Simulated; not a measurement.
Functionals compared on the (0001) surface of MoP in its 1x1 cell (cut with top plane Mo, bottom plane P), outermost plane spacing 1.60 Å in the ideal cut, in the program (plane waves, PAW). The structure was relaxed with PBE; the other rows are single points on it, each with its references at the same level. Cutoff 420 eV. The surface energy is the mean of two unlike faces.

Set-up: 8 atoms, Mo4P4, 11.2 Å thick at the start; mesh 13x13x1; 0.1 eV smearing; dipole correction on; all atoms relaxed; held to the start's symmetry, so lower structures may exist; no spin, no spin-orbit, no U. These notes are the PBE run's.

| functional | surface energy (J/m²) | work function of the top face (eV) | rough cost of the single point |
|---|---|---|---|
| PBE | 2.77 | 4.12 | – |
| LDA | 3.31 | 4.43 | about 10 core-seconds (a rough figure) |
| PBEsol | 3.14 | 4.21 | about 11 core-seconds (a rough figure) |
| RPBE | (withheld) | (withheld) | around 12 core-seconds (rough) |

**Question.** Some entries are withheld; supply them.

**Answer.** 
- RPBE, surface energy (J/m²): 2.55
- RPBE, work function of the top face (eV): 3.95

The program is a first-principles code.
